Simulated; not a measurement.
A periodic model of amorphous gallium oxide (Ga$_{36}$O$_{53}$):

```yaml
crystal:
  lattice:
    - [10.27053, -0.03913, -0.03673]
    - [-0.03913, 10.52365, 0.06833]
    - [-0.03673, 0.06833, 10.42726]
  atoms:
    - { symbol: Ga, position: [0.24818, 0.95565, 0.82265] }
    - { symbol: Ga, position: [0.99063, 0.72224, 0.94098] }
    - { symbol: Ga, position: [0.78336, 0.76866, 0.39678] }
    - { symbol: Ga, position: [0.58575, 0.01810, 0.35034] }
    - { symbol: Ga, position: [0.27961, 0.69606, 0.62097] }
    - { symbol: Ga, position: [0.80656, 0.51306, 0.52858] }
    - { symbol: Ga, position: [0.80741, 0.05508, 0.04586] }
    - { symbol: Ga, position: [0.88537, 0.35750, 0.03473] }
    - { symbol: Ga, position: [0.70095, 0.78194, 0.06031] }
    - { symbol: Ga, position: [0.50070, 0.59531, 0.44345] }
    - { symbol: Ga, position: [0.17591, 0.61958, 0.18809] }
    - { symbol: Ga, position: [0.79402, 0.21479, 0.76243] }
    - { symbol: Ga, position: [0.11842, 0.31237, 0.24470] }
    - { symbol: Ga, position: [0.11056, 0.24875, 0.89464] }
    - { symbol: Ga, position: [0.46452, 0.98505, 0.05794] }
    - { symbol: Ga, position: [0.11333, 0.82968, 0.39151] }
    - { symbol: Ga, position: [0.77466, 0.02406, 0.55685] }
    - { symbol: Ga, position: [0.43144, 0.35909, 0.31623] }
    - { symbol: Ga, position: [0.48916, 0.18714, 0.81897] }
    - { symbol: Ga, position: [0.96193, 0.04202, 0.30542] }
    - { symbol: Ga, position: [0.96462, 0.98012, 0.78398] }
    - { symbol: Ga, position: [0.29594, 0.35652, 0.64494] }
    - { symbol: Ga, position: [0.31135, 0.07663, 0.35160] }
    - { symbol: Ga, position: [0.91879, 0.48845, 0.77617] }
    - { symbol: Ga, position: [0.22967, 0.53178, 0.88362] }
    - { symbol: Ga, position: [0.02684, 0.25024, 0.53482] }
    - { symbol: Ga, position: [0.73550, 0.75249, 0.74047] }
    - { symbol: Ga, position: [0.58384, 0.26940, 0.06216] }
    - { symbol: Ga, position: [0.60458, 0.31593, 0.57990] }
    - { symbol: Ga, position: [0.46226, 0.56774, 0.09751] }
    - { symbol: Ga, position: [0.75979, 0.28146, 0.29740] }
    - { symbol: Ga, position: [0.44755, 0.94328, 0.62512] }
    - { symbol: Ga, position: [0.88274, 0.58880, 0.22307] }
    - { symbol: Ga, position: [0.47363, 0.74768, 0.85396] }
    - { symbol: Ga, position: [0.64505, 0.46184, 0.85334] }
    - { symbol: Ga, position: [0.09060, 0.54394, 0.47933] }
    - { symbol: O, position: [0.75529, 0.71673, 0.21735] }
    - { symbol: O, position: [0.36597, 0.88555, 0.94713] }
    - { symbol: O, position: [0.99137, 0.22400, 0.34906] }
    - { symbol: O, position: [0.81180, 0.49038, 0.93671] }
    - { symbol: O, position: [0.45370, 0.15642, 0.00045] }
    - { symbol: O, position: [0.00995, 0.64768, 0.10766] }
    - { symbol: O, position: [0.29016, 0.24733, 0.27890] }
    - { symbol: O, position: [0.65282, 0.95482, 0.07308] }
    - { symbol: O, position: [0.91627, 0.61148, 0.39855] }
    - { symbol: O, position: [0.06430, 0.30401, 0.06741] }
    - { symbol: O, position: [0.47260, 0.41072, 0.48246] }
    - { symbol: O, position: [0.56909, 0.85646, 0.73779] }
    - { symbol: O, position: [0.65990, 0.14676, 0.63920] }
    - { symbol: O, position: [0.13490, 0.48152, 0.30556] }
    - { symbol: O, position: [0.33023, 0.65014, 0.79688] }
    - { symbol: O, position: [0.41957, 0.72796, 0.51331] }
    - { symbol: O, position: [0.39081, 0.06558, 0.74827] }
    - { symbol: O, position: [0.57211, 0.27457, 0.24428] }
    - { symbol: O, position: [0.84999, 0.41910, 0.20355] }
    - { symbol: O, position: [0.44232, 0.00055, 0.23567] }
    - { symbol: O, position: [0.21478, 0.76457, 0.26560] }
    - { symbol: O, position: [0.05769, 0.57880, 0.85487] }
    - { symbol: O, position: [0.60516, 0.62536, 0.79715] }
    - { symbol: O, position: [0.67038, 0.89906, 0.45922] }
    - { symbol: O, position: [0.53267, 0.71749, 0.03374] }
    - { symbol: O, position: [0.73525, 0.36138, 0.45321] }
    - { symbol: O, position: [0.93244, 0.88152, 0.39091] }
    - { symbol: O, position: [0.28027, 0.87381, 0.66436] }
    - { symbol: O, position: [0.67677, 0.63122, 0.46743] }
    - { symbol: O, position: [0.20265, 0.23854, 0.55437] }
    - { symbol: O, position: [0.23462, 0.36281, 0.82942] }
    - { symbol: O, position: [0.83831, 0.07174, 0.87226] }
    - { symbol: O, position: [0.24191, 0.51493, 0.58594] }
    - { symbol: O, position: [0.97994, 0.42486, 0.57328] }
    - { symbol: O, position: [0.46532, 0.32910, 0.70994] }
    - { symbol: O, position: [0.11919, 0.71500, 0.52783] }
    - { symbol: O, position: [0.12130, 0.08848, 0.82866] }
    - { symbol: O, position: [0.84067, 0.89627, 0.67225] }
    - { symbol: O, position: [0.44716, 0.53577, 0.27142] }
    - { symbol: O, position: [0.45014, 0.05416, 0.47395] }
    - { symbol: O, position: [0.53926, 0.43706, 0.00828] }
    - { symbol: O, position: [0.94879, 0.00644, 0.13597] }
    - { symbol: O, position: [0.81427, 0.77197, 0.92090] }
    - { symbol: O, position: [0.73266, 0.39763, 0.69532] }
    - { symbol: O, position: [0.64925, 0.26105, 0.87959] }
    - { symbol: O, position: [0.94481, 0.31172, 0.83717] }
    - { symbol: O, position: [0.85083, 0.62280, 0.67377] }
    - { symbol: O, position: [0.07513, 0.85639, 0.85968] }
    - { symbol: O, position: [0.91806, 0.13437, 0.62394] }
    - { symbol: O, position: [0.75591, 0.10511, 0.35644] }
    - { symbol: O, position: [0.28137, 0.55646, 0.05644] }
    - { symbol: O, position: [0.76858, 0.22300, 0.09931] }
    - { symbol: O, position: [0.14816, 0.00634, 0.36825] }
```

Computed with PBE, scalar-relativistic without spin-orbit coupling (plane waves to 420 eV, PAW). Neutral PBE cell, which sets geometry, pressure and energy: sampling: a 2×2×2 Γ-centred mesh; Fermi-Dirac width 0.02 eV; no spin polarisation. The usual formal charges leave 2 electrons over, so the level spacing at the Fermi energy parts defect or band states and needn't be the band gap.

The cell was melted and quenched by ab initio molecular dynamics and then relaxed. The hot cell started wider than the set density and was brought back towards it in steps. It is a model cell: composition and starting density were chosen by hand, and all elements were melted together. No dispersion term was used. Its density started from a set value of 4.88 and ended at 4.95 g/cm³. Cooling (nominally 230 K/ps over its main leg) ran many orders faster than in experiment, which tends to leave more defects and strain. A cell of this size samples the disorder only roughly. Volume and shape were free in the relaxation.

**Question.** Give the pressure, the energy against reference phases and the spacing of the highest filled and lowest empty levels.

**Answer.** 
```yaml
Pressure on a 2×2×2 Γ-centred mesh: 0.08 GPa
Largest force and stress component on that mesh (the relaxation ran on the zone centre alone): 0.10 eV/Å and 0.1 GPa
Energy relative to beta Ga2O3 + alpha gallium (lowest mix at this level among the phases computed, not always the ambient ones): 0.121 eV/atom
Level spacing at the Fermi energy on a 2×2×2 Γ-centred mesh (PBE): within the smearing (under twice its width)
```

**Question.** At PBE and the zone centre, how localised are the states just below and above the Fermi level (participation number: the atoms over which a state spreads)?

**Answer.** The highest filled state is spread over 79.1 atoms' worth, largest on Ga13, with weights by element (charge in smoothed Voronoi cells) O 0.52, Ga 0.48. The lowest empty state is spread over 39.3 atoms' worth, largest on Ga4, with weights by element (charge in smoothed Voronoi cells) O 0.56, Ga 0.44.

The spare electrons fill defect levels or the bottom of the conduction band, and on the 2×2×2 mesh the levels at the Fermi energy are partly filled. At the zone centre alone, the highest filled level is full and lies 2.12 eV below the lowest empty one.

Neighbours within Ga-Ga 2.68 Å, Ga-O 2.40 Å, O-O 1.58 Å count as bonded. Two cations that share two anions don't count as bonded, nor two that share one unless they lie closer than Ga-Ga 2.61 Å.
